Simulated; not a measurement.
Band offsets of SrZrO3 less SrTiO3 at a (001) junction, both in the cubic perovskite type (SrZrO3 held in this type, which need not be the stable form; untilted and non-polar, as the cell's symmetry holds it, where a distortion can lie lower) on the lattice of SrTiO3, plain interfaces, from a 4/4 superlattice relaxed at PBE. Every level ran on that geometry; hybrids on coarser meshes.

Methods: PBE (plane waves to 420 eV, PAW); HSE06 (plane waves to 420 eV, PAW). Geometries and values that name no level are of the first. Scalar-relativistic, without spin–orbit coupling; the runs are not spin-polarised; PBE gaps are too small against experiment. Its k-point mesh 6×6×1, Fermi–Dirac width 0.01 eV. HSE06 ran on meshes of its own (5×5×5, 4×4×1); its edges and gaps are taken over the mesh and over extra points off it, mostly where PBE has its edges.

| level | valence offset (eV) | conduction offset (eV) | alignment |
|---|---|---|---|
| PBE | -0.09 | – | – |
| HSE06 edges, PBE line-up | (withheld) | (withheld) | (withheld) |
| HSE06 | (withheld) | (withheld) | – |

Q: Fill in the missing entries.

A: 
- HSE06 edges, PBE line-up, valence offset (eV): -0.13
- HSE06 edges, PBE line-up, conduction offset (eV): +1.42
- HSE06 edges, PBE line-up, alignment: type I
- HSE06, valence offset (eV): -0.09
- HSE06, conduction offset (eV): +1.46

Against the last row, PBE's valence offset differs by 0.00 eV (PBE less that row).
